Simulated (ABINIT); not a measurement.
**σxx against uniaxial strain in rock-salt MgO (space group 225): C11 (ABINIT, LDA)**

```xyz
2
Lattice="0.0000 2.0801 2.0801 2.0489 0.0000 2.0801 2.0489 2.0801 0.0000" Properties=species:S:1:pos:R:3 pbc="T T T"
Mg     0.0000     0.0000     0.0000
O      2.0489     2.0801     2.0801
```

Method of the run: LDA (PW92), norm-conserving pseudopotentials (PseudoDojo nc-sr-04 LDA standard) (plane waves; ABINIT 10.0.3). Settings: pseudos = [Mg.upf, O.upf]; ecut = 110 Ry; ixc = 7; occopt = 3; tsmear = 0.00036749 Ha; ngkpt = 16 16 16; nshiftk = 1; shiftk = 0 0 0; potentials = PseudoDojo nc-sr-04 LDA standard; nband = 13; kptopt = 1; nstep = 50; toldfe = 1e-09 Ha. The cell above is the first row's. The rows stretch one cube axis (x) by the strain ε and hold the other two. Stress is positive in tension. In all rows fractional positions and the k mesh are held.

```csv
ε (%),σxx (GPa)
-1.5,?
-1.0,-3.47
-0.5,-1.68
0.0,0.00
0.5,1.59
1.0,3.08
1.5,4.47
2.0,5.78
```

Fit σxx of the 7 rows that show it with a parabola. Least squares gives σxx = 0.000 + 3.2736·ε - 0.1929·ε². Residuals (row less fit): -0.004, 0.005, 0.000, 0.001, -0.001, -0.006, 0.004; standard error 0.005 (degrees of freedom: 4). The slope at ε = 0, 3.2736 GPa per cent, gives C11 ≈ 100 × 3.2736 = 327 GPa, for the static lattice.

Predict the withheld σxx at ε = -1.5 from the fit, and compare with the calculation.

σxx = 0.000 + 3.2736 × (-1.5) - 0.1929 × (-1.5)² = -5.344 GPa. The calculation gives -5.37 GPa, 0.026 GPa below the prediction (0.2 % of the range of σxx in the table). The row lies outside the fitted rows, so this is an extrapolation. From the scatter of the fitted rows alone, a prediction at this place has a standard error of 0.009 GPa, so the miss is 2.8 times that.

Carrying the step between the two nearest rows on in a straight line would have given -5.26, off by 0.11; series whose last step already gives the withheld value aren't shown. The reference cell has the volume at which an earlier scan in this program and functional put its minimum by a fit. The runs keep the symmetry of the cell, so they don't test it for distortions. The unstrained cell stands at a pressure of 0.00 GPa, and the constants belong to that pressure. By symmetry this strain leaves no force on the atoms; the largest in the rows is 0.000 eV/Å. Cutoffs and mesh are single choices, not tested for convergence of this quantity. Series with a scatter that would blur these digits, or in which a gap closes, are not shown. Strain series were run only where this level's volume lies within 10 % of a first guess from the measured size.
